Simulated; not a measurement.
BN: response to strain

The reference is BN in the zinc blende structure (space group F-43m, No. 216; a = 3.581 Å). Axes: x, y, z lie along the cube axes.

Strains are applied to the cell, with its other strains held at zero, and any free atomic positions relax.

Calculations: LDA, without spin-orbit coupling.

| change | electron mass | gap character | band gap |
|---|---|---|---|
| base | 0.90 mₑ along k, 0.30 mₑ across (at X) | – | 4.39 eV |
| uniaxial strain ε_zz = −3.00 % | 0.83 mₑ along k, 0.30 mₑ across (at X) | indirect, Γ → M | 3.86 eV |
| uniaxial strain ε_zz = −2.50 % | 0.84 mₑ along k, 0.30 mₑ across (at X) | indirect, Γ → M | 3.95 eV |
| uniaxial strain ε_zz = −2.00 % | 0.85 mₑ along k, 0.30 mₑ across (at X) | indirect, Γ → M | 4.04 eV |
| uniaxial strain ε_zz = −0.50 % | 0.89 mₑ along k, 0.30 mₑ across (at X) | indirect, Γ → M | ___ |
| uniaxial strain ε_zz = +0.50 % | 0.89 mₑ along k, 0.30 mₑ across (at X) | indirect, Γ → X | 4.34 eV |
| uniaxial strain ε_zz = +1.50 % | 0.89 mₑ along k, 0.30 mₑ across (at X) | indirect, Γ → X | 4.24 eV |
| uniaxial strain ε_zz = +2.00 % | 0.89 mₑ along k, 0.30 mₑ across (at X) | indirect, Γ → X | 4.19 eV |
| uniaxial strain ε_zz = +2.50 % | 0.89 mₑ along k, 0.30 mₑ across (at X) | indirect, Γ → X | 4.14 eV |
| uniaxial strain ε_zz = +3.00 % | 0.88 mₑ along k, 0.30 mₑ across (at X) | indirect, Γ → X | 4.09 eV |

### Question
Complete the table.

### Answer

- uniaxial strain ε_zz = −0.50 %, band gap: 4.30 eV

Masses are band curvatures over ±0.01 Å⁻¹ around the edge. Along k means along the line from Γ to the band edge. Stability against distortions was not tested. In the mass column, X is the label of the cubic cell. Under gap character, labels are those of the strained (tetragonal) cell: M is the cubic X point along z, and X stands for those along x and y.
